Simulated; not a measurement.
# TlCl: response to strain

Start from TlCl in the CsCl type structure (space group Pm-3m, No. 221; a = 3.9001 Å).

Strains are applied to the cell and any free atomic positions relax.

All numbers come from plane-wave PAW DFT at the PBE level (unnamed code 420 eV), no spin-orbit coupling.

Notes on the quantities. energy relative to the base: free energy F.

| change | volume per atom | band gap | electron mass | energy relative to the base | width of the top valence band |
|---|---|---|---|---|---|
| base | 29.66 Å³ | 2.20 eV | 0.18 mₑ along k, 0.31 mₑ across (at X) | 0 meV/atom | 1.78 eV |
| isotropic strain −2.50 % | 27.49 Å³ | 2.01 eV | 0.16 mₑ along k, 0.29 mₑ across (at X) | +13 meV/atom | 2.13 eV |
| isotropic strain −2.00 % | 27.92 Å³ | 2.05 eV | 0.16 mₑ along k, 0.29 mₑ across (at X) | +8.0 meV/atom | 2.07 eV |
| isotropic strain −1.50 % | 28.35 Å³ | 2.09 eV | 0.17 mₑ along k, 0.30 mₑ across (at X) | +4.4 meV/atom | 2.00 eV |
| isotropic strain −1.00 % | 28.78 Å³ | 2.13 eV | 0.17 mₑ along k, 0.30 mₑ across (at X) | +1.9 meV/atom | 1.92 eV |
| isotropic strain −0.50 % | 29.22 Å³ | 2.16 eV | 0.18 mₑ along k, 0.31 mₑ across (at X) | +0.5 meV/atom | 1.85 eV |
| isotropic strain +0.50 % | 30.11 Å³ | 2.23 eV | 0.19 mₑ along k, 0.32 mₑ across (at X) | +0.5 meV/atom | 1.71 eV |
| isotropic strain +1.00 % | 30.56 Å³ | … | 0.19 mₑ along k, 0.32 mₑ across (at X) | … | … |
| isotropic strain +2.50 % | 31.94 Å³ | 2.35 eV | 0.20 mₑ along k, 0.34 mₑ across (at X) | +10 meV/atom | 1.45 eV |
| isotropic strain +3.00 % | 32.41 Å³ | 2.38 eV | 0.21 mₑ along k, 0.34 mₑ across (at X) | +15 meV/atom | 1.39 eV |

Complete the table.


- isotropic strain +1.00 %, band gap: 2.26 eV
- isotropic strain +1.00 %, energy relative to the base: +1.8 meV/atom
- isotropic strain +1.00 %, width of the top valence band: 1.64 eV

With Tl present, leaving out spin-orbit coupling can change the band edges. Masses are band curvatures over ±0.01 Å⁻¹ around the edge. Along k means along the line from Γ to the band edge. No phonon test of stability was made.
